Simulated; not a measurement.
Base system: TeO2 (space group P2_12_12_1, No. 19; a = 4.293 Å, b = 4.942 Å, c = 8.564 Å).

Computed with PBEsol (PAW; 420 eV plane waves; no spin-orbit coupling).

Before the change:

Gap character: indirect, Γ–X (50 % along) → k = (1/3, 1/3, 0) in the run's primitive reciprocal basis
Volume per atom: 15.14 Å³

Perturbation: cell and atoms relaxed at a pressure of 0.3 GPa.

Q: What happens to the gap character and volume per atom?

A: The gap character remains indirect, Γ–X (50 % along) → k = (1/3, 1/3, 0) in the run's primitive reciprocal basis; the volume per atom shrinks by 0.175 Å³, from 15.14 Å³ to 14.96 Å³.

Spin-orbit coupling, missing from the scalar runs, can matter with Te. Load acts through the strain it causes; cell and atoms are relaxed under it. Stability against distortions was not tested.
